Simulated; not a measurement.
Sn on the Al site (Sn_Al) in corundum: one set of geometries, relaxed with PBE, evaluated (PAW, plane waves to 420 eV, 500 eV under r2SCAN) with PBE, r2SCAN.

Cell and caveats: 120-site cell; 2×2×2 Γ-centred k-points; start: the Al site; charged states image-corrected; no spin–orbit coupling; finite-size errors of tenths of an eV; flagged in the runs: a host whose relaxation on this sampling wasn't shown to rest, a strain field that reaches the edge of the cell.

```tsv
quantity	PBE	r2SCAN
host gap (eV)	5.85	6.73
ε(+1/0) above the VBM (eV), not thermodynamic with either functional	4.43	5.01
ε(0/−1) above the VBM (eV), not thermodynamic with either functional	4.35	4.92
neutral formation energy against fcc Al, beta tin (eV)	7.16	7.20
largest moment on one atom at charge 0 (μB)	0.14	0.15
```

PBE narrows the gap by 0.88 eV against r2SCAN, the highest level run, and puts both levels closer to the valence-band maximum. With both functionals ε(+1/0) lies above ε(0/−1), so as computed the neutral state is not the most stable one at any Fermi level. The two levels lie closer together than the finite-size errors, though, so their order isn't settled.

The program is a code for electronic structure.
